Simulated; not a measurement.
Consider NbC in the rock salt structure (space group Fm-3m, No. 225).

```
CELL_PARAMETERS angstrom
      0.00000     2.24093     2.24093
      2.24093     0.00000     2.24093
      2.24093     2.24093     0.00000
ATOMIC_POSITIONS crystal
  C  0.00000 0.00000 0.00000
  Nb 0.50000 0.50000 0.50000
```

Cartesian axes are those of the cell as printed.

Computed with DFT with r2SCAN, PAW potentials and a 500 eV plane-wave cutoff, scalar-relativistic without spin-orbit coupling.

For the base:

The shortest interatomic distance is 224.1 pm.

Now apply this change: a free-standing slab of 4 layers (8 atoms, 2 a layer) is cut normal to the z axis, with 15 Å of vacuum and the in-plane cell held at bulk.

### Question
What happens to the excess energy per area of both faces, shortest interatomic distance, change of the spacing d12 from its bulk value of 2.241 Å and change of the spacing d23 from its bulk value of 2.241 Å?

### Answer
The excess energy per area of both faces (slab less bulk energy over the cell's area: twice a surface energy) comes out as 3.1 J/m² (uncertain by up to 0.1 J/m²); the shortest interatomic distance shrinks by 20.2 pm, from 224.1 pm to 203.9 pm; the change of the spacing d12 from its bulk value of 2.241 Å comes out as -2.3 %; the change of the spacing d23 from its bulk value of 2.241 Å is -0.7 %.

Slab and bulk use different k-meshes, which limits the precision of the excess energy. No phonon test of stability was made. The final runs are not spin-polarised. An odd electron count without spin: NbC.
